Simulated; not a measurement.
**ZrS2, response to strain**

Base system: ZrS2 in the CdI2 type structure (space group P-3m1, No. 164; a = 3.578 Å, c = 5.540 Å; layered, stacked along the Cartesian z axis). Axes: x lies along a and z along c of the hexagonal cell.

Strains are applied to the cell and any free atomic positions relax.

Method: PBEsol-D3(BJ), no spin-orbit coupling.

Notes on the quantities. energy relative to the base: free energy F; pressure: mean of the normal stresses, compression positive.

```
variant                         energy relative to the base  shortest interatomic distance   pressure  width of the top valence band
------------------------------  ---------------------------  -----------------------------  ---------  -----------------------------
base                                             0 meV/atom                        2.534 Å   0.0 kbar                        2.29 eV
uniaxial strain ε_zz = −2.50 %                +3.2 meV/atom                        2.528 Å  10.0 kbar                        2.52 eV
uniaxial strain ε_zz = −2.00 %                +2.0 meV/atom                        2.530 Å   7.6 kbar                        2.46 eV
uniaxial strain ε_zz = −1.50 %                +1.1 meV/atom                        2.530 Å   5.7 kbar                        2.40 eV
uniaxial strain ε_zz = −0.50 %                +0.1 meV/atom                        2.533 Å   1.7 kbar                        2.32 eV
uniaxial strain ε_zz = +0.50 %                +0.1 meV/atom                        2.534 Å  -1.5 kbar                        2.26 eV
uniaxial strain ε_zz = +1.00 %                +0.4 meV/atom                        2.535 Å  -2.8 kbar                        2.23 eV
uniaxial strain ε_zz = +1.50 %                +0.9 meV/atom                        2.536 Å  -4.1 kbar                        2.23 eV
uniaxial strain ε_zz = +2.00 %                +1.6 meV/atom                        2.536 Å  -5.3 kbar                        2.20 eV
uniaxial strain ε_zz = +3.00 %                +3.5 meV/atom                        2.537 Å  -7.1 kbar                        2.15 eV
```

The levels and masses belong to the bands next to the band gap. Stability against distortions was not tested.
